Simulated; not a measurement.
Input:

```
CELL_PARAMETERS angstrom
      3.38895    -2.92290     0.00000
      3.38895     2.92290     0.00000
     -3.10391     0.00000     4.81605
ATOMIC_POSITIONS crystal
  P  0.06854 0.31064 0.33542
  P  0.93146 0.68936 0.66458
  P  0.68936 0.93146 0.16458
  P  0.31064 0.06854 0.83542
  Pd 0.50000 0.00000 0.50000
  Pd 0.00000 0.50000 0.00000
```

No spin polarisation.

Computed with PBEsol, PAW, 420 eV (spin-orbit coupling left out). k-mesh 8×8×7 (Γ-centred); smearing 0.05 eV (Fermi–Dirac).

Question: Predict the space group and pressure.

Answer: Space group: C2/c (No. 15)
Pressure (mean of the normal stresses, compression positive): 4.72 GPa

The cells carry an imposed strain or load. No phonon test of stability was made. The cell was made from PdP2 (space group C2/c, No. 15; a cell from a computed database, its experimental status unchecked) by this change: uniaxial strain ε_zz = −3.00 %.
